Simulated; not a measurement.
Al (fcc), Σ13 (510) [001] symmetric tilt. One Fe atom replaces one Al atom in a bicrystal of 42 atoms (one solute to 42 Å² of one boundary, a high coverage); atoms relaxed, cell held. Energies count from the site farthest from both boundaries, which lies only 4.4 Å away; negative means that the solute is drawn to the site. The cell is neutral. k-points: Γ-centred 3×8×2 mesh; occupations: Fermi-Dirac, 0.10 eV; spin-polarised, moments started parallel. Scalar-relativistic, no spin-orbit coupling.

Sites tried, by distance from the nearest boundary plane (Å): 0.16, 0.41, 0.70, 1.55.

**Question.** Does Fe segregate by the program with PBE, and with what energy at each site?

**Answer.** 0.16 Å: -0.34 eV; 0.41 Å: -0.66 eV; 0.70 Å: -0.58 eV; 1.55 Å: -0.29 eV. The most favoured site tried binds it by 0.66 eV.
